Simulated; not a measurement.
# The (100) surface of zinc-blende AlP in its 1x1 cell (cut with top plane Al, bottom plane Al), relaxed from an ideal cut (the real face may reconstruct), outermost plane spacing 1.38 Å in the ideal cut (one of several cuts of this face), with 1 Al a cell over the bulk's ratio

Level of theory: PBE (plane waves to 420 eV, PAW).

Slab: 9 atoms, Al5P4, 11.0 Å thick at the start; k 7x7x1, smearing 0.025 eV, dipole-corrected; all atoms relaxed; symmetry of the start imposed; spin-polarised from one start with parallel moments (other orders not tried), no spin-orbit, no U. The slab shows no gap over 0.04 eV on its mesh. The starting moment vanished.

```
Item                                                                                                 Value
-------------------------------------------------------------------  -------------------------------------
work function of the top face                                                                      4.96 eV
ionisation potential (bulk valence edge below the top vacuum level)                                5.81 eV
energy released by relaxation                                                                     0.023 eV
cost                                                                 about 5 core-minutes (a rough figure)
```
